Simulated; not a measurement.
Bond-angle distributions (per cent of the angles at each element, bins of 10°) of a relaxed model of amorphous Si45N60 at 2.89 g/cm³. Computed with PBE, scalar-relativistic without spin-orbit coupling (plane waves to 420 eV, PAW).

It comes from a melt-quench run on a machine-learned potential (CHGNet), relaxed afterwards by DFT. N atoms were pushed apart under 1.9 Å during the dynamics, to hinder bonds among them. The hot cell started wider than the set density and was brought back towards it in steps. It is the lowest in DFT energy of 2 quenches. It is a model cell: composition and starting density were chosen by hand, and all elements were melted together. No dispersion term was used. A short ab initio anneal came between quench and relaxation. Its density started from a set value of 2.89 and ended at 2.89 g/cm³. The simulated quench (nominally 300 K/ps over its main leg) is rapid and tends to freeze in more defects than a deposited or slowly cooled glass has. One small periodic cell is one sample of the glass; other quenches scatter about these values. The volume was held where the preparation left it, at a PBE pressure of -5.2 GPa (tension). Stress components on the final sampling reach 6.2 GPa.

Bonds are counted up to Si-Si 2.60 Å, Si-N 2.20 Å, N-N 1.70 Å. Two cations that share two anions don't count as bonded, nor two that share one unless they lie closer than Si-Si 2.38 Å.

```json
[
 {"angle (°)": "50-60", "at Si": "0", "at N": "0"},
 {"angle (°)": "60-70", "at Si": "0", "at N": "0"},
 {"angle (°)": "70-80", "at Si": "1", "at N": "1"},
 {"angle (°)": "80-90", "at Si": "12", "at N": "8"},
 {"angle (°)": "90-100", "at Si": "13", "at N": "10"},
 {"angle (°)": "100-110", "at Si": "28", "at N": "14"},
 {"angle (°)": "110-120", "at Si": "28", "at N": "24"},
 {"angle (°)": "120-130", "at Si": "12", "at N": "25"},
 {"angle (°)": "130-140", "at Si": "4", "at N": "12"},
 {"angle (°)": "140-150", "at Si": "2", "at N": "5"},
 {"angle (°)": "150-160", "at Si": "0", "at N": "1"},
 {"angle (°)": "160-170", "at Si": "0", "at N": "1"},
 {"angle (°)": "170-180", "at Si": "1", "at N": "0"}
]
```

They go with these counts of neighbours within the cut-offs, cation contacts included: Si mean 4.1, most often 4; N mean 3.0, most often 3.
